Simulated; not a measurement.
**MoS2: pressure 50 GPa**

Base system: MoS2 in the 3R-MoS2 type structure (space group R3m, No. 160; a = 3.1156 Å, c = 17.3564 Å (hexagonal axes); layered, stacked along the Cartesian z axis).

It is then changed as follows: a hydrostatic pressure of 50 GPa.

All numbers come from PBEsol-D3(BJ)/PAW, without spin-orbit coupling. Settings: 12×12×12 k-points, 0.05 eV Fermi–Dirac smearing.

The volume per atom decreases by 4.04 Å³, from 16.21 Å³ to 12.17 Å³ and the density rises by 1.816 g/cm³, from 5.47 g/cm³ to 7.28 g/cm³. The lattice parameter a drops by 0.439 bohr to 5.449 bohr and the c/a ratio shrinks by 0.296 to 5.275. The shortest interatomic distance decreases by 0.185 bohr, from 4.497 bohr to 4.312 bohr and the band gap becomes zero (base: 0.50 eV).

Final structure:

```yaml
crystal:
  lattice:
    - [1.44171, 0.83237, 5.07021]
    - [-1.44171, 0.83237, 5.07021]
    - [0.00000, -1.66475, 5.07021]
  atoms:
    - { symbol: Mo, position: [0.00052, 0.00052, 0.00052] }
    - { symbol: S, position: [0.76976, 0.76976, 0.76976] }
    - { symbol: S, position: [0.56303, 0.56303, 0.56303] }
```

A case with no gap was solved on a k-mesh chosen for an insulator, which is coarse for it. Load acts through the strain it causes; cell and atoms are relaxed under it. No phonon test of stability was made. Competing high-pressure phases were not computed. The final runs are not spin-polarised.
